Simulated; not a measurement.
K: energy against volume

K (bcc, Im-3m, 70.898 Å³/atom at rest, cube axes along x, y and z) under an equal strain ε along all three axes. PBEsol in a plane-wave DFT program (PAW, default set), 420 eV, 18×18×18 Γ-centred mesh, Fermi-Dirac smearing 0.10 eV; ions are relaxed within the symmetry of each cell.

Here V stands for volume and E for E less E0.

| volume (Å³/atom) | E less E0 (meV/atom) | pressure (GPa) |
|---|---|---|
| 66.729 | 3.07 | 0.26 |
| 67.756 | 1.69 | 0.19 |
| 68.793 | 0.73 | 0.13 |
| 69.840 | 0.17 | 0.07 |
| 70.898 | 0.00 | 0.01 |
| 71.967 | 0.20 | -0.04 |
| 73.047 | 0.75 | -0.10 |
| 74.137 | 1.65 | -0.14 |
| 75.238 | 2.88 | -0.19 |
| 77.473 | ? | ? |

Fit E of the 9 rows that show it with the third-order Birch-Murnaghan form, a cubic in V^(-2/3). With u = V^(-2/3) - 0.0584, the rows have u = 0.0023841, 0.0017684, 0.0011622, 0.0005654, -0.0000227, -0.0006022, -0.0011733, -0.0017356, -0.0022898. Least squares gives E = -0.002 - 1.3·u + 544945·u² - 1702988·u³. Residuals (row less fit): 0.001, 0.000, 0.000, -0.001, 0.002, 0.003, -0.002, -0.001, 0.001; standard error 0.002 (degrees of freedom: 5). Its minimum lies at u = 0.0000012, so V0 = (0.0584012)^(-3/2) = 70.85. There d²E/du² = 1090000 and d³E/du³ = -1.022e7, so B0 = (4/9) × 70.85^(-7/3) × 1090000 × 0.160218 = 3.74 GPa (the last factor turns the table's units into GPa).

Q: What does the fit predict for E at V = 77.473, and how far is the calculated value from it?

A: u = -0.0033742, so E = -0.002 - 1.3 × (-0.0033742) + 544945 × (-0.0033742)² - 1702988 × (-0.0033742)³ = 6.272 meV/atom. The calculation gives 6.25 meV/atom, 0.022 meV/atom below the prediction (0.4 % of the range of E in the table). The row lies outside the fitted rows, so this is an extrapolation. The fitted rows scatter only by rounding.

In a metal these values are sensitive to mesh and smearing; energies are taken to zero smearing, stresses follow the free energy. Other structures, which can take over under pressure, weren't tried. Rows are the converged runs of the series near zero and its far end; series whose fitted rows scatter by over a few per cent of the range, as at a crossing or softening among them, aren't shown in this form.
